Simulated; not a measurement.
cubic perovskite SrHfO3, (001) cell, strained to SrTiO3 -2.0% (SrHfO3 held in this type, which need not be the stable form; untilted and non-polar, as the cell's symmetry holds it, where a distortion can lie lower; held in plane at the lattice of SrTiO3 strained by -2 %): strain -7.05 and -7.05 % in plane, +3.79 % along the normal after relaxing.

```
CELL_PARAMETERS angstrom
      3.85774     0.00000     0.00000
      0.00000     3.85774     0.00000
      0.00000     0.00000     4.30755
ATOMIC_POSITIONS crystal
  Sr 0.00000 0.00000 0.00000
  O  0.50000 0.50000 0.00000
  Hf 0.50000 0.50000 0.50000
  O  0.50000 0.00000 0.50000
  O  0.00000 0.50000 0.50000
```

Levels used, each named beside its values: PBE (plane waves to 420 eV, PAW); HSE06 (plane waves to 420 eV, PAW); HSE06 with spin-orbit coupling (plane waves to 420 eV, PAW). Geometries and values that name no level are of the first. Values not marked SOC have no spin–orbit coupling; PBE gaps are too small against experiment. Its k-point mesh 5×5×5, Fermi–Dirac width 0.01 eV. HSE06 ran on meshes of its own (5×5×5, 4×4×4); its edges and gaps are taken over the mesh and over extra points off it, mostly where PBE has its edges.

All levels ran on one geometry.

| level | mesh | gap (eV) | valence edge over the mean potential (eV) | conduction edge (eV) |
|---|---|---|---|---|
| HSE06 | 5×5×5 | 5.30 | 5.04 | 10.34 |
| HSE06+SOC | 4×4×4 | 5.00 | 5.27 | 10.27 |
